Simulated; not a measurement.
Input and output of a zone-centre phonon calculation for La3Al (P6_3/mmc, 8 atoms in the cell).

Method: LDA (PW92), default PAW files made with PBE (plane waves).

```
CELL_PARAMETERS angstrom
      7.28699     0.00000     0.00000
     -3.64350     6.31072     0.00000
      0.00000     0.00000     5.48501
ATOMIC_POSITIONS crystal
  La 0.18210 0.36420 0.75000
  La 0.81790 0.63580 0.25000
  La 0.81790 0.18210 0.25000
  La 0.18210 0.81790 0.75000
  La 0.63580 0.81790 0.75000
  La 0.36420 0.18210 0.25000
  Al 0.66667 0.33333 0.75000
  Al 0.33333 0.66667 0.25000
```

Reference input (self-consistent single point, DFT, LDA (PW92), plane waves, default PAW files made with PBE): basis.ecutwfc = 420 eV; kpoints.mp_grid.grid = 5 5 6; hamiltonian.xc = lda; hamiltonian.pseudopotentials = {kind: paw} (the program's default PAW files); scf.occupations.method = fermi_dirac; scf.occupations.width = 0.1 eV. This run's input differs from it in these lines:

Input:
```diff
@@ -22,7 +22,5 @@
 scf:
-  occupations: { method: fermi_dirac, width: 0.1 }
-output:
-  forces: true
-  eigenvalues: true
-  stress: true
+  occupations: { method: fermi_dirac, width: 0.5 }
+phonons:
+  method: dfpt
```

Output (repeated stretches shortened):

```
SCF iter   1: F=—  HF=-37488.990111 eV  |F-HF|=—  |Δ(HF+E_count)|=         —  Δρ=3.05e-2  dr2=2.96e0  ethr=1.77e-3  ⟨swp⟩=9.5  Hψ=44109  notcnv=0  defer=4
all-band conjugate gradients solve this SCF's bands
automatic band count: the SCF goes on with 86 bands, as 61 were too few: the levels above may hold too much charge
automatic band count: the SCF goes on with 136 bands, as 86 were too few: the levels above may hold too much charge
preconditioner: auto → Kerker (q_TF=auto, 2.214 Å⁻¹)
   [... lines left out ...]
SCF iter   7: F=—  HF=-37488.398541 eV  |F-HF|=—  |Δ(HF+E_count)|=   7.37e-5  Δρ=7.38e-6  dr2=1.55e-7  ethr=2.52e-9  ⟨swp⟩=1.1  Hψ=5046  notcnv=0  defer=34
SCF iter   8: F=—  HF=-37488.398541 eV  |F-HF|=—  |Δ(HF+E_count)|=   4.48e-8  Δρ=1.02e-6  dr2=3.08e-9  ethr=2.16e-10  ⟨swp⟩=1.6  Hψ=5475  notcnv=0  defer=34
SCF iter   9: F=—  HF=-37488.398541 eV  |F-HF|=—  |Δ(HF+E_count)|=  9.68e-10  Δρ=9.07e-8  dr2=2.51e-11  ethr=4.28e-12  ⟨swp⟩=2.6  Hψ=7062  notcnv=0  defer=34
SCF iter  10: F=-37488.398541 eV  HF=-37488.398541 eV  |F-HF|=1.46e-11  |Δ(HF+E_count)|=  2.18e-11  Δρ=4.21e-8  dr2=5.44e-12  ethr=1.00e-12  ⟨swp⟩=11.5  Hψ=17784  notcnv=0
SCF 1 converged in 10 iterations: F = -37488.398541 eV  dr2 = 5.44e-12
DFPT response loops at Γ: preconditioner auto → Kerker (q_TF=auto, 2.214 Å⁻¹) (partly filled bands, converged f_vac=0.000) …
the run's response loops start from zero, take more passes and end by a threshold …
Free energy (F): -37488.398541 eV
Internal energy: -37479.117137 eV  (E = F + TS)
E sigma→0 (E₀):  -37483.757839 eV
Entropy (-TS):   -9.281404 eV (-1160.176 meV/atom)
Fermi energy:    10.363233 eV
   [... lines left out ...]
  ASR residual per site (eV/Å²): 1.12e-3 1.12e-3 1.12e-3 1.12e-3 1.12e-3 1.12e-3 1.54e-4 1.54e-4
  Γ frequencies (cm⁻¹): -5.17 0.00 0.00 0.00 47.45 47.45 62.40 62.40 62.79 62.79 65.31 72.99 72.99 83.02 84.88 84.88 99.10 101.36 141.58 141.58 143.12 143.12 205.19 207.33
  non-analytic LO–TO correction: not included (Born effective charges unavailable; polar crystals: no LO–TO splitting at Γ)
```

The run converged in 10 iterations. A Fermi–Dirac width of 0.5 eV means very hot electrons (−TS is -9.3 eV per cell), so the frequencies are not those of the cold metal. The small imaginary optical mode, found on an unrelaxed cell at this one width, does not show that the structure is unstable. 

Summary of the result:
| Item | Result |
|---|---|
| Free energy E − TS (on the zero of these files) | -37488.3985 eV |
| Fermi level (on the code's own zero) | 10.36 eV |
| Zone-centre frequencies (cm⁻¹; negative means imaginary) | -5, 0, 0, 0, 47, 47, 62, 62, 63, 63, 65, 73, 73, 83, 85, 85, 99, 101, 142, 142, 143, 143, 205, 207 |

The starting cell comes from a database of computed structures (which also holds hypothetical and non-ambient phases and stackings), without a prior relaxation at this level. Its lattice was rescaled by up to half a per cent.

Cost on one core of a shared machine: roughly 30 min.
